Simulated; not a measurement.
**One structure in several materials: (11-20) film, 5 layers, bare**

These are PBE (plane waves to 420 eV, PAW) values and carry that method's errors.

Model cells with vacuum, each cut from its own PBE crystal and relaxed in the symmetry of the start; in-plane lattice held, smallest surface cell. Spin was allowed only where a name says so.

No spin-orbit coupling.

```json
[
 {"material": "GaN (wurtzite)", "gap (eV)": "1.57"},
 {"material": "ZnO (wurtzite)", "gap (eV)": "1.33"},
 {"material": "SiC (wurtzite, 2H)", "gap (eV)": "1.31"},
 {"material": "BN (wurtzite, the less common polytype)", "gap (eV)": "?"},
 {"material": "ZnS (wurtzite, the less common polytype)", "gap (eV)": "?"},
 {"material": "AlN (wurtzite)", "gap (eV)": "2.70"}
]
```

Task: What belongs in the gaps?

Result: 
- BN (wurtzite, the less common polytype), gap (eV): 3.61
- ZnS (wurtzite, the less common polytype), gap (eV): 2.54
